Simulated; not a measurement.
free sheet of monolayer 1T SnS2: Sn16S32, 3 atomic planes, area 190 Å², cell height 16.0 Å with vacuum; both faces free, started from the relaxed sheet, in-plane cell fixed at 1.000 times the relaxed lattice. Method: PBE (plane waves, PAW). Mean temperature 863 K, 10.0 ps sampled after 5.2 ps of Langevin dynamics; k-points: Γ only; no spin polarisation or spin-orbit coupling.

A denser in-plane k-mesh moves the forces of one frame by 0.03 eV/Å rms. Bonds are counted up to S-Sn 3.12 Å; heights count from the centre of mass. The in-plane rms motion is per axis, not the total over both in-plane directions.

| plane (from the bottom) | atoms | start height (Å) | mean height (Å) | spread of site heights (Å) | rms motion, normal (Å) | rms motion, in plane (Å) | in-plane shift from the start (Å) | coordination |
|---|---|---|---|---|---|---|---|---|
| 1 | S16 | -1.48 | -1.50 | 0.01 | 0.20 | 0.16 | 0.01 | 3.0 |
| 2 | Sn16 | 0.00 | … | … | … | … | … | … |
| 3 | S16 | 1.48 | … | … | … | … | … | … |

Question: Complete the blanks.

Answer: 
- 3, mean height (Å): 1.50
- 3, spread of site heights (Å): 0.01
- 3, rms motion, normal (Å): 0.20
- 3, rms motion, in plane (Å): 0.17
- 3, in-plane shift from the start (Å): 0.01
- 3, coordination: 3.0
- 2, mean height (Å): 0.00
- 2, spread of site heights (Å): 0.01
- 2, rms motion, normal (Å): 0.26
- 2, rms motion, in plane (Å): 0.12
- 2, in-plane shift from the start (Å): 0.01
- 2, coordination: 5.9
